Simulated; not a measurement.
A set of cells, compared by their work function (top / bottom face where they differ).

Cell A: a slab of composition Ga12 built on Ga (Cmce) (001), with the outermost atom of each face moved well off that crystal's sites, 12 atoms, oblique cell of 4.50 × 7.74 Å (17.7 Å²), symmetry P-1 within 0.02 Å, 11.6 Å thick under 17 Å of vacuum, in-plane vectors held at the crystal's; planes from bottom to top: Ga2 | Ga × 8 | Ga2; spin state with PBE: run without spin, k-point mesh 21×12×1.
```
Ga
1.0
    4.49825     0.00000     0.00000
   -6.66116     3.94412     0.00000
    0.00000     0.00000    28.97108
Ga
12
Direct
  0.99781   0.31047   0.31360
  0.99787   0.63821   0.35394
  0.99786   0.16551   0.40629
  0.99782   0.97268   0.29926
  0.99896   0.34145   0.48843
  0.00104   0.65855   0.51157
  0.00175   0.15094   0.56829
  0.99825   0.84906   0.43171
  0.00213   0.36179   0.64606
  0.00219   0.68953   0.68640
  0.00218   0.02732   0.70074
  0.00214   0.83449   0.59371
```

Cell B: a slab of Ga (Cmce) cut along (010), 16 atoms, square cell of 4.58 Å (21.0 Å²), symmetry Pmna within 0.02 Å, 13.4 Å thick under 16 Å of vacuum, in-plane vectors held at the crystal's; planes from bottom to top: Ga2 × 8; all atoms within 0.5 Å of the crystal's sites, in a cell too small to show a reconstruction; spin state with PBE: run without spin, k-point mesh 10×10×1.
```yaml
crystal:
  lattice:
    - [4.58365, 0.00000, 0.00000]
    - [0.00000, 4.58213, 0.00000]
    - [0.00000, 0.00000, 29.07189]
  atoms:
    - { symbol: Ga, position: [0.50000, 0.59023, 0.26880] }
    - { symbol: Ga, position: [0.50000, 0.41444, 0.45796] }
    - { symbol: Ga, position: [0.50000, 0.09105, 0.32265] }
    - { symbol: Ga, position: [0.50000, 0.91530, 0.40739] }
    - { symbol: Ga, position: [0.00000, 0.58470, 0.40739] }
    - { symbol: Ga, position: [0.00000, 0.40895, 0.32265] }
    - { symbol: Ga, position: [0.00000, 0.08556, 0.45796] }
    - { symbol: Ga, position: [0.00000, 0.90977, 0.26880] }
    - { symbol: Ga, position: [0.50000, 0.58556, 0.54204] }
    - { symbol: Ga, position: [0.50000, 0.40977, 0.73120] }
    - { symbol: Ga, position: [0.50000, 0.08470, 0.59261] }
    - { symbol: Ga, position: [0.50000, 0.90895, 0.67735] }
    - { symbol: Ga, position: [0.00000, 0.59105, 0.67735] }
    - { symbol: Ga, position: [0.00000, 0.41530, 0.59261] }
    - { symbol: Ga, position: [0.00000, 0.09023, 0.73120] }
    - { symbol: Ga, position: [0.00000, 0.91444, 0.54204] }
```

Cell C: a slab of Ga (Cmce) cut along (100), 24 atoms, rectangular cell of 7.74 × 4.58 Å (35.5 Å²), symmetry Pcca within 0.02 Å, 11.4 Å thick under 16 Å of vacuum, in-plane vectors held at the crystal's; planes from bottom to top: Ga4 × 6; all atoms within 0.5 Å of the crystal's sites, in a cell too small to show a reconstruction; spin state with PBE: run without spin, k-point mesh 6×10×1.
```yaml
crystal:
  lattice:
    - [7.74126, 0.00000, 0.00000]
    - [0.00000, 4.58213, 0.00000]
    - [0.00000, 0.00000, 27.45913]
  atoms:
    - { symbol: Ga, position: [0.83370, 0.46458, 0.29278] }
    - { symbol: Ga, position: [0.16630, 0.53542, 0.29278] }
    - { symbol: Ga, position: [0.66630, 0.96458, 0.29278] }
    - { symbol: Ga, position: [0.33370, 0.03542, 0.29278] }
    - { symbol: Ga, position: [0.34967, 0.39051, 0.37620] }
    - { symbol: Ga, position: [0.65033, 0.60949, 0.37620] }
    - { symbol: Ga, position: [0.15033, 0.89051, 0.37620] }
    - { symbol: Ga, position: [0.84967, 0.10949, 0.37620] }
    - { symbol: Ga, position: [0.84369, 0.42469, 0.45907] }
    - { symbol: Ga, position: [0.15631, 0.57531, 0.45907] }
    - { symbol: Ga, position: [0.65631, 0.92469, 0.45907] }
    - { symbol: Ga, position: [0.34369, 0.07531, 0.45907] }
    - { symbol: Ga, position: [0.34369, 0.42469, 0.54093] }
    - { symbol: Ga, position: [0.65631, 0.57531, 0.54093] }
    - { symbol: Ga, position: [0.15631, 0.92469, 0.54093] }
    - { symbol: Ga, position: [0.84369, 0.07531, 0.54093] }
    - { symbol: Ga, position: [0.84967, 0.39051, 0.62380] }
    - { symbol: Ga, position: [0.15033, 0.60949, 0.62380] }
    - { symbol: Ga, position: [0.65033, 0.89051, 0.62380] }
    - { symbol: Ga, position: [0.34967, 0.10949, 0.62380] }
    - { symbol: Ga, position: [0.33370, 0.46458, 0.70722] }
    - { symbol: Ga, position: [0.66630, 0.53542, 0.70722] }
    - { symbol: Ga, position: [0.16630, 0.96458, 0.70722] }
    - { symbol: Ga, position: [0.83370, 0.03542, 0.70722] }
```

Plane-wave PAW calculations with the program, its PAW set soft_1, cutoff 420 eV, 500 eV for r2SCAN. The structures are at rest with PBE, within the held lattices; other levels are single points on them. Neutral cells; Fermi-Dirac smearing of at most 0.10 eV in the solids, energies taken to zero width. The lattices are those relaxed with PBE or held as stated, so at other levels the solids can be strained, which adds to the spread. Cell C started from a structure prepared with the learned potential CHGNet, cell B did not; the cells are relaxed till forces fall under 0.03 eV/Å, which some starts already meet. The structures are the rest points that the relaxations reached, not proven lowest. Values are for these cell sizes. The runs are scalar-relativistic, without spin-orbit coupling. A dispersion term ran beside these levels; it doesn't touch the electrons. Vacuum level less Fermi level; the slabs are metallic.

Give the work function (top / bottom face where they differ) (eV) at the level r2SCAN, cell by cell.


```
cell  r2SCAN
----  ------
A       4.25
B       4.65
C       4.43
```

With r2SCAN the top face's value is lowest for A and highest for B.

Does the picture change with the functional?


```tsv
system	PBE
A	4.11
B	4.43
C	4.26
```

With PBE the top face's value is lowest for A and highest for B.
